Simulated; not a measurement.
## BN: point defects

Base system: a 16-atom supercell of BN in the wurtzite structure (space group P6_3mc, No. 186; a = 2.5433 Å, c = 4.2069 Å) at its relaxed geometry.

One neutral defect a cell, atoms relaxed at fixed cell.

Level of theory: r2SCAN (plane waves to 500 eV, PAW, without spin-orbit coupling), earlier PAW set.

```json
[
 {"change": "perfect supercell", "largest displacement of a host atom from its site in the perfect cell": "–", "pressure": "0.0 GPa"},
 {"change": "H interstitial (started 1.63 Å from the nearest host atom), symmetric start", "largest displacement of a host atom from its site in the perfect cell": "0.03 Å", "pressure": "10.7 GPa"},
 {"change": "Bi on a N site, symmetric start", "largest displacement of a host atom from its site in the perfect cell": "0.57 Å", "pressure": "94.7 GPa"},
 {"change": "N vacancy", "largest displacement of a host atom from its site in the perfect cell": "0.11 Å", "pressure": "-0.7 GPa"}
]
```

The magnetic state is the one reached from the starting moments; the real material's order can differ, and small cells can't hold many antiferromagnetic ones. The cell is small, so the values are those of an ordered compound at a high defect concentration; dilute-limit values will differ. The mesh was chosen for an insulator and is coarse for the gapless case. Defects with a symmetric start kept the site's symmetry and may sit on a saddle; the others started slightly shaken. Starting moments died away, wholly or in part, for Bi on a N site; another magnetic solution may exist.

The program is a code for electronic structure.
